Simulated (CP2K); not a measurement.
Several settings converged on a (110) slab of CdSe (cut from a parent of space group no. 216; 8 atoms in the cell)

```yaml
crystal:
  lattice:
    - [6.08025, 0.00000, 0.00000]
    - [0.00000, 4.29939, 0.00000]
    - [0.00000, 0.00000, 20.44909]
  atoms:
    - { symbol: Cd, position: [0.00000, 0.25000, 0.44744] }
    - { symbol: Cd, position: [0.50000, 0.75000, 0.34231] }
    - { symbol: Cd, position: [0.00000, 0.25000, 0.65769] }
    - { symbol: Cd, position: [0.50000, 0.75000, 0.55256] }
    - { symbol: Se, position: [0.25000, 0.25000, 0.34231] }
    - { symbol: Se, position: [0.75000, 0.75000, 0.44744] }
    - { symbol: Se, position: [0.25000, 0.25000, 0.55256] }
    - { symbol: Se, position: [0.75000, 0.75000, 0.65769] }
```

Base method: LDA (Pade form), GPW, TZVP-MOLOPT-SR-GTH basis, GTH-PADE potentials (GTH_POTENTIALS) (CP2K).

Base settings: CUTOFF = 500 Ry; REL_CUTOFF = 50 Ry; SMEAR/METHOD = FERMI_DIRAC; ELECTRONIC_TEMPERATURE = 116.05 K; KPOINTS/SCHEME = MONKHORST-PACK 2 3 1; GAMMA_CENTERED = T; XC_FUNCTIONAL = PADE; Cd/BASIS_SET = TZVP-MOLOPT-SR-GTH-q12; Cd/POTENTIAL = GTH-PADE-q12; Se/BASIS_SET = TZVP-MOLOPT-SR-GTH-q6.

Core times come from one kind of shared machine, to one figure; runs under 30 s give none.

**The vacuum**

The mesh stays at the base's, so the ladder's end is converged at best in this setting alone.

Only quantities that move along the ladder and can be compared are tabulated; forces are left out, as grid noise moves with the cell; the gap is left out on so coarse a mesh.

```tsv
vacuum between outermost atoms (Å)	free energy less the last step's (meV/atom)	core time / last (rough)
3.0	-89.52	–
4.0	-16.25	0.5
5.0	-2.73	0.5
6.0	-0.78	0.4
7.0	-0.24	0.4
8.0	-0.10	0.4
10.0	-0.02	0.4
12.0	0.00	0.7
14.0	0.00	0.6
17.0	0.00	0.8
20.0	0.00	0.8
25.0	0.00	1
30.0	0.00	1
```

Smallest vacuum between outermost atoms (Å) that holds the free energy within 0.5 meV/atom of the last step, with all finer ones: 7.0, at about 0.4 of the last step's time; the step before is off by 0.78 meV/atom.

**The k-point mesh**

Moved along: GAMMA_CENTERED.

Only quantities that move along the ladder and can be compared are tabulated.

```tsv
KPOINTS/SCHEME	free energy less the last step's (meV/atom)	largest difference of a force vector from the last step's (eV/Å)
MONKHORST-PACK 1 2 1	102.30	0.258
MONKHORST-PACK 2 2 1	100.54	0.175
MONKHORST-PACK 2 3 1	20.95	0.041
MONKHORST-PACK 3 4 1	5.40	0.011
MONKHORST-PACK 4 5 1	1.61	0.003
MONKHORST-PACK 4 6 1	0.59	0.002
MONKHORST-PACK 5 7 1	0.22	0.001
MONKHORST-PACK 6 8 1	0.09	0.001
MONKHORST-PACK 7 9 1	0.04	0.000
MONKHORST-PACK 8 11 1	0.01	0.000
MONKHORST-PACK 9 12 1	0.00	0.000
MONKHORST-PACK 10 14 1	0.00	0.000
```

Coarsest KPOINTS/SCHEME that holds the forces within 0.005 eV/Å of the last step, with all finer ones: MONKHORST-PACK 4 5 1; the step before is off by 0.011 eV/Å.

Coarsest KPOINTS/SCHEME that holds the free energy within 1 meV/atom of the last step, with all finer ones: MONKHORST-PACK 4 6 1; the step before is off by 1.6 meV/atom.

On the base run: the starting cell has typed, rounded lattice constants, without a prior relaxation at this level. The slab is cut from that crystal, and its faces are unrelaxed. Its lattice was rescaled by up to half a per cent. Spin polarisation is off, though cut faces can carry moments; a gap of a slab can lie between surface states. Values carry the incompleteness of an atom-centred basis. In the base run, forces exceed 1 eV/Å.

Left out of this page: 1 run of the series outside the window shown, repeating another row's setting, or not comparable.
